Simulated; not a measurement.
# YN: response to strain

The parent structure is YN in the rock salt structure (space group Fm-3m, No. 225; a = 4.8562 Å). Axes: x, y, z lie along the cube axes.

Strains are applied to the cell and any free atomic positions relax.

Level of theory: PBEsol, PAW, cutoff 420 eV, spin-orbit coupling left out.

Notes on the quantities. energy relative to the base: free energy F; pressure: mean of the normal stresses, compression positive.

| change | energy relative to the base | band gap | pressure |
|---|---|---|---|
| base | 0 meV/atom | 0.08 eV | 0.00 GPa |
| tensor shear ε_xy = +0.57 % | … | 0.05 eV | 0.00 GPa |
| tensor shear ε_xy = +0.29 % | +0.2 meV/atom | 0.06 eV | 0.00 GPa |
| tensor shear ε_xy = +2.00 % | … | zero | 0.0 GPa |
| tensor shear ε_xy = +0.86 % | +1.7 meV/atom | zero | 0.0 GPa |
| tensor shear ε_xy = +1.71 % | +6.6 meV/atom | zero | 0.0 GPa |
| tensor shear ε_xy = +1.43 % | … | zero | 0.0 GPa |
| tensor shear ε_xy = +1.14 % | … | zero | 0.0 GPa |

Question: Some entries are withheld; estimate them.

Answer: 
- tensor shear ε_xy = +0.57 %, energy relative to the base: +0.7 meV/atom
- tensor shear ε_xy = +2.00 %, energy relative to the base: +9.0 meV/atom
- tensor shear ε_xy = +1.43 %, energy relative to the base: +4.6 meV/atom
- tensor shear ε_xy = +1.14 %, energy relative to the base: +2.9 meV/atom

The mesh was chosen for an insulator and is coarse for the gapless case. Whether these cells are dynamically stable was not tested. The final runs are not spin-polarised. Gaps under 0.05 eV, about the width of the smearing, are given as zero. The zero or small gap of YN can change with the level of theory.
